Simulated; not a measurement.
Consider LaFeO$_{3}$ in the cubic perovskite structure (space group Pm-3m, No. 221; a = 3.809 Å; ferromagnetic).

Level of theory: PBEsol (PAW; 420 eV plane waves; no spin-orbit coupling).

One change was made to it. Results:

```json
[
 {"quantity": "shortest interatomic distance", "base": "1.904 Å", "after": "1.871 Å"},
 {"quantity": "density", "base": "7.30 g/cm³", "after": "7.69 g/cm³"}
]
```

Q: Which of these changes matches the shifts?
A) pressure 3 GPa
B) pressure 1.5 GPa
C) pressure 10 GPa

A: C, pressure 10 GPa. For comparison, the shortest interatomic distance in the other runs: pressure 1.5 GPa gives 1.899 Å; pressure 3 GPa gives 1.893 Å.

Load acts through the strain it causes; cell and atoms are relaxed under it. Stability against distortions was not tested. No other phases were tried under pressure. No Hubbard U is applied and the magnetic state is the run's own (LaFeO3 ferromagnetic); other magnetic orders, which need larger cells, were not tried and can change the gap. Many cubic perovskites are stable only at high temperature; tilts and polar distortions were not tested. In its common phase, real LaFeO3 is an antiferromagnetic insulator with high-spin iron at low temperature. The iron here is in a lower-spin state (about 2.4 μB without load, 2.0 μB at 10 GPa), and the lengths and densities belong to that state.
